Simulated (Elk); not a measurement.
Elk run on NaSe (Fm-3m, 2 atoms in the cell): self-consistent single point.

Method: Elk 10.2.4 with PBEsol, all-electron FP-LAPW, Elk's shipped species files, default APW+lo basis. The run is spin-unpolarised. This rocksalt cell of NaSe is hypothetical and has an odd number of electrons, with a hole in the Se p shell, so a magnetic state may lie lower; none was tried.

```xyz
2
Lattice="0.0000 2.9933 2.9933 2.9933 0.0000 2.9933 2.9933 2.9933 0.0000" Properties=species:S:1:pos:R:3 pbc="T T T"
Na     0.0000     0.0000     0.0000
Se     2.9933     2.9933     2.9933
```

Reference input (self-consistent single point, DFT, PBEsol, all-electron FP-LAPW, Elk's shipped species files, default APW+lo basis): xctype = 22; rgkmax = 7; stype = 1; swidth = 0.00999582 Ha; ngridk = 9 9 9. This run's input differs from it in these lines:

```diff
@@ -13,3 +13,3 @@
 swidth
-  0.00999582
+  0.00367493
```

Output (repeated stretches shortened):

```
│ Self-consistent loop started │
│ Loop number : 1 │
 total energy                :     -2593.10268545
│ Loop number : 2 │
 total energy                :     -2593.08711372
RMS change in Kohn-Sham potential (target) :   0.7099959674     (  0.1000000000E-05)
Absolute change in total energy (target)   :   0.1557172286E-01 (  0.1000000000E-03)
│ Loop number : 3 │
 total energy                :     -2591.95846175
RMS change in Kohn-Sham potential (target) :   0.3625001886     (  0.1000000000E-05)
Absolute change in total energy (target)   :    1.132544904     (  0.1000000000E-03)
│ Loop number : 4 │
   [... lines left out ...]
Absolute change in total energy (target)   :   0.6197428252E-03 (  0.1000000000E-03)
│ Loop number : 12 │
 total energy                :     -2590.72116407
RMS change in Kohn-Sham potential (target) :   0.1133548522E-06 (  0.1000000000E-05)
Absolute change in total energy (target)   :   0.1528345010E-03 (  0.1000000000E-03)
│ Loop number : 13 │
 total energy                :     -2590.72116694
RMS change in Kohn-Sham potential (target) :   0.7055128736E-07 (  0.1000000000E-05)
Absolute change in total energy (target)   :   0.3533927065E-04 (  0.1000000000E-03)
Convergence targets achieved

│ Loop number : 14 │

Energies :
 Fermi                       :     0.144231893258E-01
 total energy                :     -2590.72116825

Density of states at Fermi energy :    105.5704460
 (states/Hartree/unit cell)

Estimated indirect band gap :   0.4642057825E-03
 from k-point     18 to k-point      9
Estimated direct band gap   :   0.4473957670E-02
 at k-point      9

Charges :
 core                        :    20.00000000
 valence                     :    25.00000000
 interstitial                :    2.643168989
 muffin-tins (core leakage)
  species :    1 (Na)
   atom    1                 :    10.05105699     (  0.6661338148E-15)
  species :    2 (Se)
   atom    1                 :    32.30577402     (  0.5790492753E-04)
 total in muffin-tins        :    42.35683101
 total calculated charge     :    44.98905497
 total charge                :    45.00000000
 error                       :   0.1094502943E-01

│ Self-consistent loop stopped │
```

The run converged in 14 iterations. The count includes the last loop, which Elk runs after its targets are met. Against the reference run the total energy drops by 6.0 meV/atom.

The starting cell comes from a database of computed structures (which also holds hypothetical and non-ambient phases and stackings), without a prior relaxation at this level. Values depend on the basis (sphere radii, cutoffs, local orbitals), which need not be converged. The run gives no clean gap (levels at the Fermi energy touch, overlap or are partly filled at this smearing), which alone does not show that the compound is a metal. The log's line on a gap gives a spacing of levels on this mesh, which the program prints for metals too.
